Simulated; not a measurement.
# One Al atom replaced by Cu at boundaries of Al (fcc)

The numbers are results of PBE (plane waves to 420 eV, PAW), not measurements.

One solute atom a bicrystal cell (high coverage: the cell is one repeat thick, so the Cu atoms form rows along the tilt axis, 2.86 Å apart, or 4.04 Å at Σ5, and aren't lone solutes), four sites within some 4 Å of a boundary against the site farthest from both (some 4 to 5 Å); the lowest of the four is given, negative where the solute is drawn in.

Spin-orbit coupling is left out.

```tsv
boundary	segregation energy (eV)
Σ3 (112) [1-10] symmetric tilt	?
Σ9 (221) [1-10] symmetric tilt	-0.34
Σ11 (113) [1-10] symmetric tilt	-0.025
Σ5 (310) [001] symmetric tilt	-0.34
```

Problem. Complete the blank.

Solution. 
- Σ3 (112) [1-10] symmetric tilt, segregation energy (eV): -0.25
